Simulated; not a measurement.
Starting structure for W on the 1x1 (110) surface of zinc-blende GaAs (cut with top plane As + Ga), one in a 2x1 cell, started at the site 'hollow As-As-Ga-Ga'.

Host crystal: zinc-blende GaAs, with a band gap (PBE, scalar-relativistic without spin-orbit coupling).

```yaml
crystal:
  lattice:
    - [8.12558, 0.00000, 0.00000]
    - [0.00000, 5.74565, 0.00000]
    - [0.00000, 0.00000, 27.50000]
  atoms:
    - { symbol: As, position: [0.00000, 0.76212, 0.34384] }
    - { symbol: As, position: [0.50000, 0.76212, 0.34384] }
    - { symbol: Ga, position: [0.25000, 0.55290, 0.36878] }
    - { symbol: Ga, position: [0.75000, 0.55290, 0.36878] }
    - { symbol: As, position: [0.25000, 0.22684, 0.42632] }
    - { symbol: As, position: [0.75000, 0.22684, 0.42632] }
    - { symbol: Ga, position: [0.00000, 0.97491, 0.42348] }
    - { symbol: Ga, position: [0.50000, 0.97491, 0.42348] }
    - { symbol: As, position: [0.00000, 0.73504, 0.50000] }
    - { symbol: As, position: [0.50000, 0.73504, 0.50000] }
    - { symbol: Ga, position: [0.25000, 0.48141, 0.50000] }
    - { symbol: Ga, position: [0.75000, 0.48141, 0.50000] }
    - { symbol: As, position: [0.25000, 0.22684, 0.57368] }
    - { symbol: As, position: [0.75000, 0.22684, 0.57368] }
    - { symbol: Ga, position: [0.00000, 0.97492, 0.57653] }
    - { symbol: Ga, position: [0.50000, 0.97492, 0.57653] }
    - { symbol: As, position: [0.00000, 0.76211, 0.65617] }
    - { symbol: As, position: [0.50000, 0.76211, 0.65617] }
    - { symbol: Ga, position: [0.25000, 0.55290, 0.63122] }
    - { symbol: Ga, position: [0.75000, 0.55290, 0.63122] }
    - { symbol: W, position: [0.00000, 0.23654, 0.69107] }
```

Computed with PBE (plane waves to 420 eV, PAW).

Set-up: 21 atoms, 8.6 Å thick at the start under the adsorbate (thin: gaps and levels are the slab's own); mesh 3x4x1; 0.01 eV smearing; dipole correction on; 8 atoms held, the rest relaxed; held to the start's symmetry, so lower structures may exist; spin-polarised, no spin-orbit, no U, no dispersion correction. Held atoms (counted from 1): 1, 2, 3, 4, 5, 6, 7, 8.

Question: Which atoms move most when this structure relaxes, how far, and what energy is gained?

Answer: the energy falls by 2.65 eV; the adsorbate ended below the top plane of the host. The run ends with a moment of 1.8 μB a cell, a value that depends on the mesh. At the end it is bonded to 3 As + 3 Ga. In PBE it is, or lies within 0.03 eV of, the lowest of the starts that converged. Moves over a fifth of the largest (Å, atoms counted from 1):

```json
[
 {"atom": "W21", "Δx": "0.00", "Δy": "0.10", "Δz": "-1.44"},
 {"atom": "Ga19", "Δx": "-0.01", "Δy": "-0.20", "Δz": "0.81"},
 {"atom": "Ga20", "Δx": "0.01", "Δy": "-0.20", "Δz": "0.81"},
 {"atom": "As17", "Δx": "0.00", "Δy": "0.43", "Δz": "-0.06"},
 {"atom": "Ga15", "Δx": "0.00", "Δy": "0.01", "Δz": "-0.39"}
]
```

Path of the relaxation:

| step | E − E_final (eV) |
|---|---|
| 1 | 2.650 |
| 3 | 1.652 |
| 4 | 1.291 |
| 6 | 0.631 |
| 7 | 0.346 |
| 9 | 0.058 |
| 10 | 0.007 |
| 12 | 0.000 |
